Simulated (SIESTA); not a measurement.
Input and output of a self-consistent single point for NiAl (P1, 2 atoms in the cell) (SIESTA).

Computed with GGA PBE, numerical atomic orbitals TZP, PseudoDojo PBE standard norm-conserving potentials (rewritten from UPF to PSML) (SIESTA 5.4.2).

The change in words: atoms moved at random. Reference geometry:
```
CELL_PARAMETERS angstrom
      2.89000     0.00000     0.00000
      0.00000     2.89000     0.00000
      0.00000     0.00000     2.89000
ATOMIC_POSITIONS crystal
  Al 0.50000 0.50000 0.50000
  Ni 0.00000 0.00000 0.00000
```

Reference input (self-consistent single point, DFT, GGA PBE, numerical atomic orbitals TZP, PseudoDojo PBE standard norm-conserving potentials (rewritten from UPF to PSML)): XC.functional = GGA; XC.authors = PBE; potentials = PseudoDojo PBE standard; PAO.BasisSize = TZP; PAO.EnergyShift = 0.01 Ry; MeshCutoff = 350 Ry; kgrid.MonkhorstPack = 9 9 9; OccupationFunction = FD; ElectronicTemperature = 100 meV; MaxSCFIterations = 150; SCF.Mixer.Method = Broyden; SCF.Mixer.Weight = 0.2. This run's input differs from it in these lines:

```diff
@@ -18,4 +18,4 @@
 %block AtomicCoordinatesAndAtomicSpecies
-     1.445000000    1.445000000    1.445000000  1
-     0.000000000    0.000000000    0.000000000  2
+     1.449213620    1.454935820    1.491560790  1
+    -0.004213620   -0.009935820   -0.046560790  2
 %endblock AtomicCoordinatesAndAtomicSpecies
```

Output, abridged:

```
        iscf     Eharris(eV)        E_KS(eV)     FreeEng(eV)     dDmax    Ef(eV) dHmax(eV)
   scf:    1    -4573.077241    -4612.707343    -4612.780174  1.867485 -2.200505 27.731820
   scf:    2    -4622.062476    -4628.037351    -4628.064076  1.017990 -5.152047  6.321122
   scf:    3    -4629.376463    -4629.037785    -4629.065502  0.137391 -4.690965  0.601875
   scf:    4    -4628.753326    -4628.969012    -4628.999747  0.034621 -4.465453  2.113365
   scf:    5    -4629.053592    -4629.063056    -4629.092092  0.059000 -4.667836  0.273894
   [... 5 lines left out ...]
   scf:   11    -4629.064968    -4629.064980    -4629.094203  0.000469 -4.647676  0.000412
   scf:   12    -4629.064981    -4629.064980    -4629.094203  0.000029 -4.647767  0.000272
   scf:   13    -4629.064981    -4629.064981    -4629.094203  0.000018 -4.647825  0.000181
   scf:   14    -4629.064981    -4629.064981    -4629.094203  0.000009 -4.647854  0.000136
SCF Convergence by DM+H criterion
max |DM_out - DM_in|         :     0.0000090501
max |H_out - H_in|      (eV) :     0.0001360358
SCF cycle converged after 14 iterations

Using DM_out to compute the final energy and forces

siesta: E_KS(eV) =            -4629.0650

siesta: E_KS - E_eggbox =     -4629.0650

siesta: Atomic forces (eV/Ang):
     1   -0.049913   -0.117198   -0.559063
     2    0.053875    0.125126    0.552027
   Tot    0.003961    0.007928   -0.007036
   Max    0.559063
   Res    0.329664    sqrt( Sum f_i^2 / 3N )
   Max    0.559063    constrained

Stress tensor Voigt[x,y,z,yz,xz,xy] (kbar):        5.32        5.24       11.68       -2.15       -0.96       -0.43
(Free)E + p*V (eV/cell)    -4629.2059
Target enthalpy (eV/cell)    -4629.0942

siesta: Program's energy decomposition (eV):
siesta: FreeEng =     -4629.094203

   [... lines left out ...]
siesta:     0.003321   -0.000270   -0.000599
siesta:    -0.000270    0.003269   -0.001340
siesta:    -0.000599   -0.001340    0.007288

siesta: Cell volume =         24.137569 Ang**3

siesta: Pressure (static):
siesta:                Solid            Molecule  Units
siesta:          -0.00005039          0.00011618  Ry/Bohr**3
siesta:          -0.00462618          0.01066682  eV/Ang**3
siesta:          -7.41195190         17.09012198  kBar
```

The run converged in 14 iterations. Against the reference run the free energy rises by 13.7 meV/atom, the pressure goes from -1.16 to -0.74 GPa and the largest force goes from 0.000 to 0.573 eV/Å.

The starting cell has typed, rounded lattice constants, without a prior relaxation at this level. For this run, on top of that: atoms moved at random. Spin polarisation is off. Values carry the incompleteness of an atom-centred basis.

Cost on one core of a shared machine: roughly 40 s.
